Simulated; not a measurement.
Starting geometry of a relaxation of a model of amorphous Si₂₄O₅₁La₂, as a machine-learned potential (CHGNet) left it. It is a model cell: composition and starting density were chosen by hand, and all elements were melted together.

```
La2O51Si24
1.0
   10.53725     0.00000     0.00000
    0.00000    10.53725     0.00000
    0.00000     0.00000    10.53725
Si O La
24 51 2
Direct
  0.74702   0.53118   0.04419
  0.57335   0.53685   0.80098
  0.96255   0.88381   0.78641
  0.18474   0.64600   0.35725
  0.19796   0.53827   0.62702
  0.72785   0.49117   0.55837
  0.68717   0.49690   0.29738
  0.39356   0.83664   0.42796
  0.61670   0.96944   0.32527
  0.42688   0.30513   0.86817
  0.64622   0.94042   0.02807
  0.43805   0.96076   0.85178
  0.70698   0.03804   0.78491
  0.86606   0.76677   0.03818
  0.37525   0.11155   0.35010
  0.39446   0.73975   0.70628
  0.17669   0.07814   0.86874
  0.30363   0.29099   0.58514
  0.86908   0.07385   0.37757
  0.82493   0.23263   0.61103
  0.23957   0.20465   0.08890
  0.95483   0.68645   0.55836
  0.97646   0.83295   0.30927
  0.07586   0.30409   0.72207
  0.82727   0.94708   0.74415
  0.10908   0.45818   0.72454
  0.36945   0.82472   0.83086
  0.78525   0.38337   0.05130
  0.91178   0.75919   0.43118
  0.38042   0.27548   0.71729
  0.32507   0.70314   0.38739
  0.40454   0.83068   0.58150
  0.84181   0.48621   0.30516
  0.65834   0.98240   0.17557
  0.15382   0.24676   0.60001
  0.85630   0.57582   0.59389
  0.49509   0.95119   0.99721
  0.99122   0.98162   0.34653
  0.10533   0.62317   0.51832
  0.64925   0.55503   0.44124
  0.87951   0.61485   0.03547
  0.66353   0.58416   0.16760
  0.27069   0.64819   0.70016
  0.52575   0.66444   0.72668
  0.72390   0.04813   0.94267
  0.35465   0.21374   0.46342
  0.54991   0.22901   0.91347
  0.12199   0.22116   0.84181
  0.11367   0.76596   0.29276
  0.18833   0.06954   0.02287
  0.53444   0.84378   0.36069
  0.56516   0.97745   0.76181
  0.74589   0.97991   0.40595
  0.29315   0.44489   0.54977
  0.66906   0.56819   0.91497
  0.32242   0.28618   0.98397
  0.45115   0.45992   0.85560
  0.32467   0.06049   0.82084
  0.64934   0.46394   0.68791
  0.95666   0.82476   0.92828
  0.71775   0.80745   0.00699
  0.89824   0.82340   0.17809
  0.71610   0.16194   0.69462
  0.84437   0.17579   0.26701
  0.92439   0.29211   0.71248
  0.16234   0.51080   0.30262
  0.98986   0.77453   0.67877
  0.08366   0.98003   0.79243
  0.77232   0.34626   0.52150
  0.32001   0.96873   0.38669
  0.53060   0.09679   0.34338
  0.60555   0.36853   0.27432
  0.32930   0.16019   0.21168
  0.12001   0.28435   0.13482
  0.90162   0.13781   0.51591
  0.65209   0.23648   0.12060
  0.99870   0.35575   0.28352
```

All values below come from PBE, scalar-relativistic without spin-orbit coupling (plane waves to 420 eV, PAW). Sampling: the zone centre alone; Fermi-Dirac width 0.02 eV; no spin polarisation. The cell is held.

Cut-offs for bonds: Si-Si 2.60 Å, Si-O 2.08 Å, Si-La 3.20 Å, O-O 1.58 Å, O-La 3.00 Å, La-La 3.96 Å. Two cations that share two anions don't count as bonded, nor two that share one unless they lie closer than Si-Si 2.38 Å, Si-La 3.11 Å, La-La 3.85 Å.

Problem. What does the relaxation do?

Solution. The energy falls by 7 meV/atom in 16 steps, and the largest force component goes from 0.34 to 0.015 eV/Å. Self-consistency was reached. Stress components of up to 2.6 GPa stay. Mean coordination at one set of cut-offs (metal atoms count anions alone where O, N, F or Cl are present): Si 4.00 to 4.00, O 2.08 to 2.14, La 5.00 to 6.50.

Problem. Which 12 atoms move most, and how (Å, apart from the cell's own change and a common shift)?

Solution. 
| atom | dx | dy | dz |
|---|---|---|---|
| La77 | -0.26 | 0.42 | -0.95 |
| O74 | 0.21 | -0.20 | 0.45 |
| O66 | -0.20 | 0.22 | -0.38 |
| O73 | 0.35 | -0.08 | -0.06 |
| O55 | -0.22 | 0.12 | 0.22 |
| O59 | 0.16 | 0.13 | 0.22 |
| Si1 | -0.20 | 0.10 | 0.17 |
| O49 | 0.13 | 0.23 | 0.07 |
| O42 | -0.08 | 0.08 | 0.22 |
| La76 | -0.21 | -0.02 | 0.13 |
| O28 | -0.16 | 0.10 | 0.13 |
| O60 | 0.03 | -0.21 | -0.08 |
